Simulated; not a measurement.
Consider Bi$_{2}$Te$_{3}$ in the Bi2Te3 type structure (space group R-3m, No. 166).

```
CELL_PARAMETERS angstrom
      2.19356     1.26645    10.09527
     -2.19356     1.26645    10.09527
      0.00000    -2.53291    10.09527
ATOMIC_POSITIONS crystal
  Bi 0.40015 0.40015 0.40015
  Bi 0.59985 0.59985 0.59985
  Te 0.00000 0.00000 0.00000
  Te 0.20935 0.20935 0.20935
  Te 0.79065 0.79065 0.79065
```

Method: PBE-D3(BJ) (PAW, scalar-relativistic without spin-orbit coupling).

For the base:

| Quantity | Result |
|---|---|
| c/a ratio | 6.903 |
| Volume per atom | 33.65 Å³ |

Now apply this change: every Bi is replaced by Sb, then cell and atoms are relaxed.

Task: What does the calculation give for the c/a ratio after the change?

Result: The c/a ratio grows by 0.070 to 6.973.

Task: What does the calculation give for the volume per atom after the change?

Result: The volume per atom drops by 2.168 Å³, from 33.65 Å³ to 31.49 Å³.

Stability against distortions was not tested.
